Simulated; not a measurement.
BeTe under load (space group Imm2), the program with PBEsol with spin-orbit coupling, rigid bands. Condition of this run: uniaxial stress along [110] of -1 GPa (compression positive) (the target of the relaxation). Band gap 1.48 eV, N_c = 9.33e18 cm⁻³ and N_v = 6.63e18 cm⁻³ at 300 K, conductivity masses along y (a = (0.01, 2.82, 2.79) Å; b = (2.82, 0.01, 2.79) Å; c = (2.83, 2.83, 0.00) Å) of 0.284 mₑ (electrons) and 0.384 mₑ (holes). Take k_BT = 0.02585 eV.

Question: A film of it is 2 nm thick, with its normal along the direction named. Estimate the confinement energies in an infinite well.

Answer: ħ²π²/(2m t²) = 0.376 eV·nm²/(m/mₑ × t²) gives 331 meV for electrons and 245 meV for holes, so the gap would widen to about 2.06 eV. Finite barriers and nonparabolic bands lower this, and with several valleys or bands the heaviest mass along the normal sets the lowest level, not this average.

Question: What thermal injection velocity √(2k_BT/πm) limits a ballistic channel along the direction named?

Answer: 1.01e7 cm/s for electrons and 8.68e6 cm/s for holes, a ratio of √(m_h/m_e) = 1.16, for dilute carriers.

Question: What built-in voltage has an abrupt junction with N_A = 1e17 and N_D = 1e18 cm⁻³, all dopants ionised?

Answer: V_bi = E_g/e − (k_BT/e) ln(N_c N_v/(N_A N_D)) = 1.48 − 0.02585 × 6.43 = 1.31 V, for the computed gap.

Rigid bands with the computed gap; masses take one relaxation time for all states.
